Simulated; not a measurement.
DFT, PBE, plane waves, the program's default PAW files: Te3As2 (from the phase in space group 12, mp-484) (As4Te6), 10 atoms. Basis and mesh were picked for this test and aren't claimed converged.

```yaml
cell: 7.77, 7.77, 10.15 Å; 94.2, 94.2, 30.1°
task: single point
k mesh: 6×6×2
hamiltonian.xc: pbe
kind_of_files: paw
scf.occupations.method: fermi_dirac
scf.occupations.width: 0.05 eV
output.forces: true
binding of workers (--pin): off
k-point pools (--kpoint-pools): 1
memory maximum (--max-ram): 8GiB
accuracy: medium (default)
basis.precision: auto (default)
basis.xc_grid: 2 (default)
scf.eigensolver.kind: auto (default)
scf.mixing.algorithm: auto (default)
scf.mixing.preconditioner: auto (default)
scf.convergence.dr2_threshold: 3.06521e-07 (default)
scf.lower_state_search: light (default)
k-points after symmetry: 26
bands_at_the_start: 88
electrons: 156
plane waves at Γ: 5997
cutoff (eV): 420
FFT grid: 54×54×72
symmetry_operations: 4
```

One run each. The counts of a restarted run leave out the earlier run.

All on 4 threads. Base settings, kept where nothing else is said: earlier_run = none (default) (scf.initial_density.chi_scale, scf.initial_density.normalization, checkpoint.read, checkpoint.density_extrapolation, kpoints.initial_grid not set). The settings tried:
- checkpoint.read = first.ck, earlier_run = first_atom_moved_ang=0.03 orbitals_saved=false
- checkpoint.read = first.ck, earlier_run = first_atom_moved_ang=0.3 orbitals_saved=false
- checkpoint.read = first.ck, earlier_run = first_atom_moved_ang=0 orbitals_saved=true scf.convergence.dr2_threshold=0.001
- scf.initial_density.chi_scale = 0.1
- kpoints.initial_grid = auto
- checkpoint.read = first.ck, earlier_run = first_atom_moved_ang=0 orbitals_saved=false kpoints.mp_grid.grid=3×3×1
- checkpoint.read = first.ck, earlier_run = first_atom_moved_ang=0.1 orbitals_saved=false, checkpoint.density_extrapolation = follow_atoms
- checkpoint.read = first.ck, earlier_run = first_atom_moved_ang=0.1 orbitals_saved=false
- checkpoint.read = first.ck, earlier_run = first_atom_moved_ang=0.03 orbitals_saved=true, checkpoint.density_extrapolation = none
- checkpoint.read = first.ck, earlier_run = first_atom_moved_ang=0.1 orbitals_saved=false, checkpoint.density_extrapolation = none
- the base settings
- scf.initial_density.chi_scale = 0, scf.initial_density.normalization = cell
- checkpoint.read = first.ck, earlier_run = first_atom_moved_ang=0 orbitals_saved=false hamiltonian.xc=lda
- checkpoint.read = first.ck, earlier_run = first_atom_moved_ang=0 orbitals_saved=false scf.convergence.dr2_threshold=0.001

Question: Predict which of these converge in the fewest SCF iterations (all cycles of the run, searches included).

Answer: Fewest SCF iterations (all cycles of the run, searches included), with those close behind: checkpoint.read = first.ck, earlier_run = first_atom_moved_ang=0 orbitals_saved=false scf.convergence.dr2_threshold=0.001 (4); checkpoint.read = first.ck, earlier_run = first_atom_moved_ang=0 orbitals_saved=true scf.convergence.dr2_threshold=0.001 (4); checkpoint.read = first.ck, earlier_run = first_atom_moved_ang=0.03 orbitals_saved=false (6); the base settings (7); checkpoint.read = first.ck, earlier_run = first_atom_moved_ang=0.1 orbitals_saved=false (7); checkpoint.read = first.ck, earlier_run = first_atom_moved_ang=0.1 orbitals_saved=false, checkpoint.density_extrapolation = follow_atoms (7). Most among those that reach the base run's result: kpoints.initial_grid = auto (15); checkpoint.read = first.ck, earlier_run = first_atom_moved_ang=0.1 orbitals_saved=false, checkpoint.density_extrapolation = none (12). All converged.

```tsv
setting	SCF iterations (all cycles of the run, searches included)	applications of H to a band	end
checkpoint.read = first.ck, earlier_run = first_atom_moved_ang=0 orbitals_saved=false scf.convergence.dr2_threshold=0.001	4	30230	converged
checkpoint.read = first.ck, earlier_run = first_atom_moved_ang=0 orbitals_saved=true scf.convergence.dr2_threshold=0.001	4	21222	converged
checkpoint.read = first.ck, earlier_run = first_atom_moved_ang=0.03 orbitals_saved=false	6	33685	converged
the base settings	7	32837	converged
checkpoint.read = first.ck, earlier_run = first_atom_moved_ang=0.1 orbitals_saved=false	7	36943	converged
checkpoint.read = first.ck, earlier_run = first_atom_moved_ang=0.1 orbitals_saved=false, checkpoint.density_extrapolation = follow_atoms	7	36943	converged
checkpoint.read = first.ck, earlier_run = first_atom_moved_ang=0.3 orbitals_saved=false	8	38973	converged
checkpoint.read = first.ck, earlier_run = first_atom_moved_ang=0 orbitals_saved=false hamiltonian.xc=lda	8	41910	converged
checkpoint.read = first.ck, earlier_run = first_atom_moved_ang=0 orbitals_saved=false kpoints.mp_grid.grid=3×3×1	8	37959	converged
scf.initial_density.chi_scale = 0.1	9	39507	converged
scf.initial_density.chi_scale = 0, scf.initial_density.normalization = cell	9	38670	converged
checkpoint.read = first.ck, earlier_run = first_atom_moved_ang=0.03 orbitals_saved=true, checkpoint.density_extrapolation = none	10	49481	converged
checkpoint.read = first.ck, earlier_run = first_atom_moved_ang=0.1 orbitals_saved=false, checkpoint.density_extrapolation = none	12	70839	converged
kpoints.initial_grid = auto	15	40896	converged
```

Keys are those of the program.
